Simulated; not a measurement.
Abridged output:

```
Pseudopotential: Pd, paw, valence charge 18
Crystal: 1 atoms, lattice volume = 14.553 Å³
Basis set: ecut = 420 eV, 283 PW (Γ), exchange–correlation on 40×40×40 points (8 copies of the dense FFT grid, shifted against one another)
Bands: 13, of which v1, the nominal top of the filled ones, is band 9 counted from 1 (8 counted from 0)
Symmetry: 48 space group operations
k-points: 286 of 9261
Functional: x = pbesol(κ = 0.804, μ = 0.12345679012345678), c = pbesol(β = 0.046)
SCF iter   1: F=—  HF=-6907.832375 eV  |F-HF|=—  |Δ(HF+E_count)|=         —  Δρ=1.69e-1  dr2=4.13e0  ethr=3.10e-3  ⟨swp⟩=5.1  Hψ=18921  notcnv=0
SCF iter   2: F=—  HF=-6906.825770 eV  |F-HF|=—  |Δ(HF+E_count)|=    1.01e0  Δρ=5.85e-2  dr2=4.37e-1  ethr=3.10e-3  ⟨swp⟩=2.7  Hψ=9470  notcnv=0
SCF 1 converged in 7 iterations: F = -6906.712865 eV  dr2 = 3.76e-12
SCF converged after 7 iterations
Free energy (F): -6906.712865 eV
Internal energy: -6906.694940 eV  (E = F + TS)
E sigma→0 (E₀):  -6906.703902 eV
Entropy (-TS):   -0.017924 eV (-17.924 meV/atom)
Fermi energy:    19.844182 eV
--- Forces (eV/Å), atoms counted from 1 ---
  atom   1  Pd    -0.00000000     0.00000000     0.00000000
--- Stress (GPa, compression-positive) ---
       -0.000484       0.000000       0.000000
        0.000000      -0.000484       0.000000
        0.000000       0.000000      -0.000484
  P = ⅓ Tr σ = -0.0005 GPa (-0.005 kbar)
```

### Question
What was computed, and what are the main results?

### Answer
Pd, 1 atom in the cell, with the program, PBEsol, PAW, cutoff 420 eV, no spin-orbit coupling, earlier PAW set. The last SCF converged to F = -6906.712865 eV, or -6906.7129 eV per atom, at a pressure of 0.00 GPa. The total energy compares only with runs of the same code, potentials and settings.

Whether these cells are dynamically stable was not tested. The final runs are not spin-polarised. The cell was made from Te by this change: Te → Pd. Pd (to Fm-3m) changed shape or symmetry markedly on relaxing and may have left the parent's structure type. No dispersion term is included in the PBEsol runs.
